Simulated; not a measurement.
## ZnGeAs2: response to strain

The reference is ZnGeAs2 in the chalcopyrite structure (space group I-42d, No. 122; a = 5.655 Å, c = 11.187 Å). Axes: x, y, z lie along a, b, c of the conventional cell.

Strains are applied to the cell and any free atomic positions relax.

Method: PBEsol, PAW, 420 eV (no SOC).

Notes on the quantities. energy relative to the base: free energy F.

| uniaxial strain ε_xx (%) | energy relative to the base (meV/atom) |
|---|---|
| -3 | 6.8 |
| -2.25 | ? |
| -1.5 | 1.7 |
| -0.75 | 0.4 |
| 0 | 0.0 |

### Question
Fit ΔE = Aε² + Bε³ (ε in %) to the rows shown and predict the withheld row.

### Answer
Least squares on the printed values gives A = 0.748 and B = -0.0025 meV/atom (largest residual 0.0 meV/atom); this predicts 3.8 meV/atom, and the run gives 3.8 meV/atom, in agreement.

Stability against distortions was not tested.
